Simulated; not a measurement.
## fcc Rh (0 0 1) on tetragonal PbTiO3 (0 0 1) (film strained to the substrate, started from cuts of the bulks and a machine-learned relaxation; slabs Pb3Ti3O9 and Rh12, which can lie off the formulas)

A periodic stack without vacuum, fcc Rh (0 0 1) on tetragonal PbTiO3 (0 0 1) (film strained to the substrate, started from cuts of the bulks and a machine-learned relaxation; slabs Pb3Ti3O9 and Rh12, which can lie off the formulas): substrate slab Pb3Ti3O9, film Rh12, surface cells [[0, 1], [-1, 0]] and [[0, -1], [2, 1]], film strained by +0.2 and +0.2 %, outermost planes Ti/O and Rh/Rh as cut, which need not be the usual terminations and can put a slab off its formula.

The start was prepared with a machine-learned potential, and the result is one local minimum, with the in-plane cell held and forces under 0.04 eV/Å; the film can end far from its bulk form.

Computed with PBE (plane waves to 420 eV, PAW). Spin–orbit coupling is left out; the runs are not spin-polarised. Its k-point mesh 8×8×1, Fermi–Dirac width 0.05 eV.

* **interface area**: 14.7 Å²
* **period**: 26.33 Å
* **heights between the nearest atoms of the two slabs at the two interfaces**: 1.89 and 2.40 Å
* **Rh–Ti contacts across the interfaces within 1.22 times the sum of covalent radii**: 5, mean 3.38 Å
* **Pb–Rh contacts across the interfaces within 1.22 times the sum of covalent radii**: 1, mean 2.88 Å
* **O–Rh contacts across the interfaces within 1.22 times the sum of covalent radii**: 1, mean 1.89 Å

```
CELL_PARAMETERS angstrom
      3.83800     0.00000     0.13282
      0.00000     3.83896     0.00002
      2.84732    -1.91935    26.44045
ATOMIC_POSITIONS crystal
  Pb 0.94195 0.06274 0.12536
  Ti 0.52057 0.52215 0.04428
  O  0.40816 0.58032 0.16054
  O  0.50195 0.03254 0.06499
  O  0.00168 0.53253 0.06497
  Pb 0.76407 0.15342 0.30676
  Ti 0.34310 0.61346 0.22682
  O  0.23122 0.67064 0.34120
  O  0.32398 0.12335 0.24659
  O  0.82375 0.62335 0.24658
  Pb 0.59403 0.24381 0.48748
  Ti 0.16550 0.70380 0.40749
  O  0.03574 0.75898 0.51790
  O  0.14382 0.21359 0.42708
  O  0.64491 0.71355 0.42699
  Rh 0.88737 0.33230 0.66471
  Rh 0.38712 0.83233 0.66476
  Rh 0.45381 0.29834 0.59677
  Rh 0.96159 0.79472 0.58954
  Rh 0.74455 0.40495 0.81003
  Rh 0.24417 0.90514 0.81039
  Rh 0.31598 0.36854 0.73720
  Rh 0.81591 0.86849 0.73710
  Rh 0.60485 0.47655 0.95323
  Rh 0.10470 0.97655 0.95326
  Rh 0.17342 0.44134 0.88281
  Rh 0.67313 0.94148 0.88311
```
